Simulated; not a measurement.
A run: ZnGeP2 with a change (pressure 4.5 GPa); DFT with r2SCAN, PAW potentials and a 500 eV plane-wave cutoff, no spin-orbit coupling.

Input:

Input:
```yaml
crystal:
  lattice:
    - [-2.7018565582, 2.7018565582, 5.3236489603]
    - [2.7018565582, -2.7018565582, 5.3236489603]
    - [2.7018565582, 2.7018565582, -5.3236489603]
  atoms:
    - { symbol: Zn, position: [0.75, 0.25, 0.5] }
    - { symbol: Zn, position: [0, 0, 0] }
    - { symbol: Ge, position: [0.25, 0.75, 0.5] }
    - { symbol: Ge, position: [0.5, 0.5, 0] }
    - { symbol: P, position: [0.128586936, 0.125, 0.503586936] }
    - { symbol: P, position: [0.621413064, 0.625, 0.496413064] }
    - { symbol: P, position: [0.375, 0.871413064, 0.996413064] }
    - { symbol: P, position: [0.875, 0.378586936, 0.003586936] }
basis: { ecutwfc: 500, ecutrho_ratio: 4, xc_grid: 4, fft_grid_basis: typed }
kpoints: { mp_grid: { grid: [9, 9, 9] } }
hamiltonian:
  xc: r2scan
  dispersion: none
  pseudopotentials: { kind: paw }
scf: { occupations: { method: fermi_dirac, width: 0.05 } }
relax: { f_tol: 0.01, max_steps: 60, cell: { stress_tol: 0.02, p_target: 4.5 } }
output: { forces: true, stress: true }
checkpoint: { write: state.ck, write_every: 1000 }
```

Output (explanatory and most iteration lines left out):

```
Relaxation: its limit of steps is 60 (relax.max_steps)
Pseudopotential: Zn, paw, valence charge 12
Pseudopotential: Ge, paw, valence charge 14
Pseudopotential: P, paw, valence charge 5
Crystal: 8 atoms, lattice volume = 155.451 Å³
Basis set: ecut = 500 eV, 3907 PW (Γ), exchange–correlation on 192×192×192 points (64 copies of the dense FFT grid, shifted against one another)
Bands: 44, of which v1, the nominal top of the filled ones, is band 36 counted from 1 (35 counted from 0)
Symmetry: 8 space group operations
Space group: I-42d (ITA 122), of the structure as read, at distance tolerance 5.4e-5 Å
k-points: 75 of 729 (time reversal used)
Functional: x = r2scan, c = r2scan; τ floored in thin density (d = 2e-4 eV/Å³)
SCF iter   1: F=—  HF=-18296.090363 eV  |F-HF|=—  |Δ(HF+E_count)|=         —  Δρ=1.14e-2  dr2=1.19e-1  dr2_τ=3.32e-2  ethr=1.77e-3  ⟨swp⟩=8.5  Hψ=15726  notcnv=0  defer=7
SCF iter   2: F=—  HF=-18296.112292 eV  |F-HF|=—  |Δ(HF+E_count)|=   2.19e-2  Δρ=2.44e-3  dr2=4.61e-3  dr2_τ=5.34e-4  ethr=1.65e-4  ⟨swp⟩=2.9  Hψ=7241  notcnv=0  defer=149
SCF 1 converged in 8 iterations: F = -18296.106404 eV  dr2 = 2.83e-8
relax step   1: F+E_penalty+E_count = -18296.10640387 eV  Δ(F+E_penalty+E_count) = +0.000e0 eV  max|allowed force component| = 3.304e-3 eV/Å  Δτ_max = 0.0000 Å  P = +2.106 GPa  Ω = 155.451 Å³  (8 SCF iters, dr2 threshold 1.00e-7 eV, accepted)
[... steps on the carried basis left out ...]
relax step   5: F+E_penalty+E_count = -18296.03029931 eV  Δ(F+E_penalty+E_count) = +7.939e-4 eV  max|allowed force component| = 8.698e-4 eV/Å  Δτ_max = 0.0000 Å  P = +4.498 GPa  Ω = 151.728 Å³  stress off target by 3.28e-3 GPa  SCF on the basis re-selected at this cell (its energy is not comparable with the rows above)  (7 SCF iters)
SCF converged after 7 iterations
Free energy (F): -18296.030299 eV
Internal energy: -18296.030299 eV  (E = F + TS)
E sigma→0 (E₀):  -18296.030299 eV
Entropy (-TS):   -0.000000 eV (-0.000 meV/atom)
Fermi energy:    8.560594 eV
--- Forces (eV/Å), atoms counted from 1 ---
  atom   1  Zn    -0.00000000    -0.00000000    -0.00000000
  atom   2  Zn    -0.00000000     0.00000000    -0.00000000
  atom   3  Ge    -0.00000000     0.00000000    -0.00000000
  atom   4  Ge    -0.00000000     0.00000000     0.00000000
  atom   5  P      0.00000000    -0.00086975    -0.00000000
  atom   6  P      0.00000000     0.00086975     0.00000000
  atom   7  P      0.00086975     0.00000000    -0.00000000
  atom   8  P     -0.00086975     0.00000000    -0.00000000
--- Stress (GPa, compression-positive) ---
        4.496716       0.000000       0.000000
        0.000000       4.496716      -0.000000
        0.000000      -0.000000       4.500431
  P = ⅓ Tr σ = 4.4980 GPa (44.980 kbar)
--- Relaxed structure (4 steps of the walk, 4 accepted, 1 SCFs on fresh bases) ---
  cell:  # Å, volume = 151.7282 Å³
    - [-2.6799611642382635, 2.6799611642382635, 5.281402905897742]
    - [2.6799611642382635, -2.6799611642382635, 5.281402905897742]
    - [2.6799611642382635, 2.6799611642382635, -5.281402905897742]
  atoms:
    - { symbol: Zn, position: [0.7500000000000001, 0.24999999999999997, 0.5000000000000001] }
    - { symbol: Zn, position: [2.0987157667007073e-34, 1.5529650645783753e-34, 3.7534282982699164e-34] }
    - { symbol: Ge, position: [0.24999999999999997, 0.7500000000000001, 0.5000000000000001] }
    - { symbol: Ge, position: [0.5, 0.5, -1.3276268956024588e-34] }
    - { symbol: P, position: [0.12789238531527058, 0.125, 0.5028923853152706] }
    - { symbol: P, position: [0.6221076146847294, 0.625, 0.49710761468472947] }
    - { symbol: P, position: [0.37500000000000006, 0.8721076146847293, 0.9971076146847293] }
    - { symbol: P, position: [0.875, 0.3778923853152706, 0.0028923853152706402] }
```

Load acts through the strain it causes; cell and atoms are relaxed under it. Stability against distortions was not tested. The cell was made from ZnGeP₂ in the chalcopyrite structure (space group I-42d, No. 122) by this change: pressure 4.5 GPa.
